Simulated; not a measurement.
Base system: CdTe in the zinc blende structure (space group F-43m, No. 216; a = 6.4895 Å).

The change: S takes the place of Te on all its sites, then cell and atoms are relaxed.

Levels (PAW, earlier PAW set): PBEsol (420 eV, without spin-orbit coupling); r2SCAN (500 eV, no spin-orbit coupling); HSE06 (420 eV, no SOC); PBEsol+SOC (420 eV, with spin-orbit coupling); HSE06+SOC (420 eV, noncollinear with spin-orbit coupling).

One geometry, relaxed with PBEsol, under each level:

Notes on the quantities. electron mass: principal values; hole mass: degenerate bands, along [100].

The valence-band top lists the three highest levels at Γ (Kramers pairs under SOC), from the VBM.

```tsv
level	band gap	lowest conduction level above the VBM at special points	valence-band top at Γ	electron mass	hole mass	pressure
PBEsol	1.01 eV	Γ 1.01 eV; L 2.89 eV; X 3.39 eV; K 4.10 eV	0.00, 0.00, 0.00 eV	0.11 mₑ (at Γ)	0.12, 0.75, 0.75 mₑ (at Γ)	0.00 GPa
r2SCAN	(withheld)	(withheld)	–	(withheld)	(withheld)	(withheld)
HSE06	2.17 eV	Γ 2.17 eV; L 4.12 eV; X 4.45 eV	–	–	–	–
PBEsol+SOC	1.00 eV	Γ 1.00 eV; L 2.87 eV; X 3.37 eV; K 4.08 eV	0.00, 0.00, -0.04 eV	0.11 mₑ (at Γ)	0.16, 0.89 mₑ (at Γ)	-0.06 GPa
HSE06+SOC	2.15 eV	Γ 2.15 eV; L 4.09 eV; X 4.42 eV	0.00, 0.00, -0.06 eV	–	–	–
```

Q: Give the withheld r2SCAN results.

A: 
- r2SCAN, band gap: 1.60 eV
- r2SCAN, lowest conduction level above the VBM at special points: Γ 1.60 eV; L 3.48 eV; X 3.84 eV; K 4.60 eV
- r2SCAN, electron mass: 0.15 mₑ (at Γ)
- r2SCAN, hole mass: 0.17, 0.76, 0.76 mₑ (at Γ)
- r2SCAN, pressure: 1.79 GPa

Single points use the geometry relaxed with PBEsol. Their cutoffs differ, which shifts pressures a little. Differences between runs with and without spin-orbit coupling are approximate. Effective masses come from finite differences of ±0.01 Å⁻¹. One number stands for values within 4 % of each other. Stability against distortions was not tested.
